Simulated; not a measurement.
Input:

```yaml
crystal:
  lattice:
    - [0.00000, 2.21255, 2.12498]
    - [2.21255, 0.00000, 2.12498]
    - [2.21255, 2.21255, 0.00000]
  atoms:
    - { symbol: Al, position: [0.00000, 0.00000, 0.00000] }
    - { symbol: N, position: [0.25000, 0.25000, 0.25000] }
```

The numbers are results of PBE with spin-orbit coupling, rigid bands (plane waves, PAW), not measurements. Condition of this run: uniaxial stress along [001] of 4.5 GPa (compression positive) (the target of the relaxation). Cell: cell and atoms relaxed with PBEsol, then loaded as said.

Question: What conductivity effective mass do dilute electrons have at 300 K?

Answer: 0.35 (x), 0.35 (y), 0.49 (z) mₑ.

Question: What conductivity effective mass do dilute holes have at 300 K?

Answer: 1.54 (x), 1.54 (y), 1.07 (z) mₑ.

Question: And the band gap?

Answer: 3.11 eV at this level; semilocal functionals usually fall short of the measured gap.

Rigid bands, one relaxation time for all states, no polarons. Geometry: cell and atoms relaxed with PBEsol.
